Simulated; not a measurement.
Step 3 of the relaxation of Cu interstitial in monoclinic HfO2, charge 0: positions (Å) and forces (eV/Å). Level of theory: PBE, PAW (plane waves to 420 eV). 2×2×2 shifted k-points, spin-polarised from a moment of 1 μB. The relaxation began from the geometry relaxed at the charge before, with small random moves. Other starts of this defect can end lower.

```
97
Lattice="10.3230 0.0000 0.0034 0.0000 10.4240 0.0000 -1.8001 0.0000 10.5525" Properties=species:S:1:pos:R:3:forces:R:3 pbc="T T T"
Hf     1.2989     0.2501     1.0428   -0.1137   -0.3732   -0.1298
Hf     0.8147     2.3466     3.6353   -0.2361    0.3234    0.4544
Hf     3.4805     2.8312     1.5072    0.2933    0.3869   -0.1246
Hf     3.0225     4.9529     4.1624    0.0639    0.3731    0.2327
O     -0.6273     1.0243     4.6438    0.4962    0.2917   -0.5553
O      0.1192     1.8830     1.6682    0.0913   -0.1674    0.2413
O      1.4242     3.8520     5.1407    0.1279   -0.1839   -0.1248
O      1.8989     3.9639     2.5067   -0.0409   -0.3681    0.0888
O      2.5665     1.3092     2.6563   -0.2509   -0.0514    0.2523
O      2.8714     1.3689     0.0470   -0.0811    0.0312    0.1587
O      4.2405     3.5122     3.4217    0.0946   -0.2238   -0.1005
O      4.6887     4.3664     0.7920   -0.1722   -0.2712    0.0960
Hf     0.2944     0.2334     6.4252    0.0142   -0.0816   -0.1291
Hf    -0.1236     2.3890     9.0261    0.0558    0.2474   -0.3216
Hf     2.5407     2.8212     6.7879    0.1113    0.1566    0.2492
Hf     2.1227     4.9932     9.4583    0.1819    0.1723   -0.1447
O     -1.3016     0.8695     9.7171    0.0721   -0.0044    0.1144
O     -0.9007     1.7126     7.1597   -0.0450   -0.0410    0.0311
O      0.5290     3.8922    10.4320   -0.0629   -0.1509    0.0653
O      0.9691     3.9428     7.7905    0.0021   -0.1070   -0.0220
O      1.4501     1.2618     8.0120    0.0312   -0.0199    0.0332
O      1.8617     1.3085     5.3973    0.1553    0.0253   -0.3468
O      3.3021     3.4890     8.7115   -0.0481   -0.0070   -0.0263
O      3.7660     4.3136     6.0695   -0.0750   -0.1206   -0.0176
Hf     1.2240     5.4329     1.0979    0.0350    0.3789   -0.1853
Hf     0.8056     7.4958     3.7502   -0.0645    0.2763    0.0166
Hf     3.5149     8.0431     1.5210    0.0470   -0.3361   -0.0510
Hf     2.9935    10.1969     4.1582    0.0546    0.0725   -0.0781
O     -0.4240     6.0875     4.4803   -0.1485   -0.2162   -0.0379
O      0.0364     6.9601     1.8465    0.0371   -0.1737   -0.0781
O      1.3909     9.0462     5.1614    0.0602    0.0468   -0.1160
O      1.9797     9.0895     2.4908   -0.2857    0.3138    0.0127
O      2.3661     6.4531     2.7574    0.1147   -0.1160    0.0315
O      2.8171     6.5522     0.1207    0.0044    0.0702    0.0446
O      4.2468     8.6905     3.4441   -0.1938    0.2578    0.0847
O      4.6789     9.5536     0.7927    0.0301    0.0453    0.0317
Hf     0.3241     5.4116     6.3755    0.0125    0.1339    0.1461
Hf    -0.1149     7.6001     9.0126   -0.0252   -0.3001   -0.0218
Hf     2.5529     8.0388     6.8107    0.0529   -0.3379    0.1207
Hf     2.1237    10.2084     9.4417    0.2182   -0.1321   -0.2292
O     -1.3228     6.1146     9.7460    0.0217   -0.0860    0.0737
O     -0.8755     6.9088     7.1134    0.0157    0.0311    0.0047
O      0.5555     9.0748    10.4145   -0.0361    0.2990    0.1228
O      0.9682     9.1499     7.8048   -0.0138    0.1462   -0.1169
O      1.4611     6.4750     8.0330    0.0418   -0.0211   -0.0309
O      1.9172     6.5291     5.3929    0.0515   -0.0404    0.0215
O      3.3161     8.7034     8.7024   -0.0996    0.1089    0.0264
O      3.7210     9.5455     6.0808    0.0327    0.0636   -0.1347
Hf     6.4022     0.2320     1.0982    0.2214   -0.1283   -0.2406
Hf     5.9267     2.3805     3.7179   -0.0355    0.2531    0.0913
Hf     8.6328     2.8413     1.5392   -0.1069    0.1822   -0.3440
Hf     8.1765     4.9586     4.1726   -0.0410    0.2548    0.1098
O      4.7282     0.8930     4.4773   -0.0316   -0.0138   -0.1835
O      5.2571     1.7704     1.7863   -0.0950    0.0021    0.1057
O      6.5900     3.8587     5.1562    0.0425   -0.1555   -0.1178
O      7.0421     3.9674     2.5181    0.0134   -0.1639    0.0755
O      7.5685     1.2707     2.7598   -0.3050    0.1010    0.1291
O      7.9828     1.3400     0.1172    0.0353    0.1117    0.1403
O      9.3814     3.4930     3.4309    0.2665   -0.2366   -0.1106
O      9.7937     4.4008     0.8163   -0.0578   -0.1812    0.1274
Hf     5.4336     0.2151     6.3951    0.0403    0.0187    0.2992
Hf     5.0313     2.3873     9.0153    0.0027    0.0944   -0.0793
Hf     7.7166     2.8300     6.8330   -0.0739    0.0739    0.0867
Hf     7.2826     4.9969     9.4597   -0.1073    0.2209   -0.1501
O      3.8584     0.8699     9.7211   -0.0340   -0.0101    0.1147
O      4.2666     1.7262     7.1098   -0.0263   -0.0577   -0.0726
O      5.6913     3.8782    10.4213    0.0249   -0.0773    0.1523
O      6.1312     3.9472     7.7927    0.0769   -0.0729   -0.0719
O      6.6084     1.2691     8.0456    0.0262   -0.0499   -0.0544
O      7.0252     1.3217     5.4251   -0.0677    0.1468    0.0078
O      8.4660     3.4982     8.7379    0.0807   -0.0809   -0.0195
O      8.9208     4.3179     6.0910   -0.0579   -0.1185   -0.0423
Hf     6.4125     5.4377     1.0976   -0.0291    0.0917   -0.1597
Hf     5.9463     7.5827     3.7383   -0.0260   -0.1694    0.1150
Hf     8.6216     8.0444     1.5279   -0.0818   -0.0705    0.1287
Hf     8.0206    10.2428     4.2747    0.2888   -0.4775   -0.2633
O      4.7502     6.0863     4.4598   -0.1057   -0.0764    0.0014
O      5.2239     6.9287     1.8394   -0.0337    0.0519   -0.0547
O      6.5275     9.0699     5.2031    0.0226   -0.0022   -0.1781
O      7.0448     9.1753     2.5330   -0.0980   -0.0312    0.0917
O      7.5543     6.4760     2.7741    0.0245    0.0969   -0.1157
O      7.9819     6.5744     0.1145   -0.0279   -0.0364    0.1005
O      9.3617     8.7076     3.4793   -0.3778   -0.4451    0.1321
O      9.8202     9.5412     0.8101    0.4642    0.3023    0.0134
Hf     5.4853     5.4267     6.3621   -0.0693    0.1935    0.1661
Hf     5.0368     7.6040     9.0041    0.0648   -0.1004   -0.0175
Hf     7.7263     8.0243     6.8329   -0.1680   -0.2527    0.1087
Hf     7.2937    10.2045     9.4592   -0.3508   -0.1056   -0.0929
O      3.8458     6.1129     9.7378   -0.0408   -0.0493    0.0485
O      4.2860     6.9312     7.0942   -0.0487    0.0322   -0.0417
O      5.6973     9.0870    10.4339   -0.0620    0.0311    0.0769
O      6.1377     9.1548     7.8086   -0.0078    0.1452   -0.0416
O      6.6075     6.4694     8.0386    0.0877    0.0063   -0.0272
O      7.0789     6.5497     5.4038    0.0255   -0.0413   -0.0490
O      8.4716     8.6863     8.7331    0.0195    0.1088   -0.0076
O      8.9027     9.4999     6.0898    0.1334    0.2665    0.0231
Cu     0.2038    -0.2087     3.2801   -0.0250    0.0996    0.4568
```

The cell's energy here lies 0.21 eV above the relaxed end, reached after 9 steps.
